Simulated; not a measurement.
# A computed series for K2Te: response to strain

Start from K$_{2}$Te in the anti-fluorite structure (space group Fm-3m, No. 225).

```yaml
crystal:
  lattice:
    - [0.00000, 4.04545, 4.04545]
    - [4.04545, 0.00000, 4.04545]
    - [4.04545, 4.04545, 0.00000]
  atoms:
    - { symbol: K, position: [0.25000, 0.25000, 0.25000] }
    - { symbol: K, position: [0.75000, 0.75000, 0.75000] }
    - { symbol: Te, position: [0.00000, 0.00000, 0.00000] }
```

Strains are applied to the cell and any free atomic positions relax.

Calculations: PBEsol (PAW, no spin-orbit coupling).

```
isotropic strain (%)  pressure (GPa)
--------------------  --------------
-2.5                             1.3
-2                               1.0
-1.5                               ?
-1                               0.5
0                                0.0
1.5                             -0.6
2                               -0.7
2.5                             -0.9
3                               -1.0
```

Task: Fit P = P₀ − Bδ + Cδ² with δ = (1 + ε)³ − 1 to the rows shown and predict the withheld row.

Result: Least squares on the printed values gives P₀ = 0.0 GPa, B = 14.7 GPa, C = 40.4 GPa (largest residual 0.0 GPa); this predicts 0.7 GPa, and the run gives 0.7 GPa, in agreement.

Whether these cells are dynamically stable was not tested.
